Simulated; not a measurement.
Structures of equal composition on the (111) surface of fcc Au: a pseudomorphic layer of V in the host's stacking; a pseudomorphic layer of V in the other hollow. The slabs share one bottom face, and each structure is named by its start. These are constructed structures in small cells; real faces may alloy, dewet or reconstruct in larger ones, and not all known structures of the face are among them. Slabs of six Au planes (about 12 Å) under the V layer, Fermi-Dirac smearing of 0.1 eV. Bottom of the slabs: a bare face, its two planes held. Relaxed from the named starts with such symmetry as they have, on meshes of like density; energies extrapolated to zero smearing; no spin-orbit coupling, no U. Both ran spin-polarised with the V layer ferromagnetic, the only order that one V atom a cell allows; antiferromagnetic orders need larger cells and aren't compared here.

Level of theory: PBE (plane waves to 420 eV, PAW).

Problem. Rank these by energy per 1x1 cell (lowest first), as PBE gives it.

Solution. a pseudomorphic layer of V in the host's stacking (0.000 eV [spin, 2.0 μB a cell]), a pseudomorphic layer of V in the other hollow (0.027 eV [spin, 2.0 μB a cell])
